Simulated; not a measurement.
BN (F-43m), PBE, rigid bands: band gap 4.48 eV, N_c = 2.25e19 cm⁻³ and N_v = 8.78e19 cm⁻³ at 300 K, conductivity masses of 0.392 mₑ (electrons) and 0.696 mₑ (holes). Take k_BT = 0.02585 eV.

**Question.** A film of it is 5 nm thick. Estimate the confinement energies in an infinite well.

**Answer.** ħ²π²/(2m t²) = 0.376 eV·nm²/(m/mₑ × t²) gives 38.4 meV for electrons and 21.6 meV for holes, so the gap would widen to about 4.54 eV. Finite barriers and nonparabolic bands lower this, and with several valleys or bands the heaviest mass along the normal sets the lowest level, not this average.

**Question.** Find the intrinsic carrier density and the intrinsic Fermi level.

**Answer.** n_i = √(N_c N_v) exp(−E_g/2k_BT) = 4.44e19 × exp(−86.65) = 1.0e-18 cm⁻³. The level lies (k_BT/2) ln(N_v/N_c) = 18 meV from mid-gap (positive towards the conduction band). Each 0.1 eV added to the gap lowers n_i by a factor of 6.9.

**Question.** What thermal injection velocity √(2k_BT/πm) limits a ballistic channel?

**Answer.** 8.59e6 cm/s for electrons and 6.45e6 cm/s for holes, a ratio of √(m_h/m_e) = 1.33, for dilute carriers.

Rigid, parabolic bands with the computed gap; masses take one relaxation time for all states. Spin-orbit coupling is left out. Geometry: cell and atoms relaxed with PBEsol.
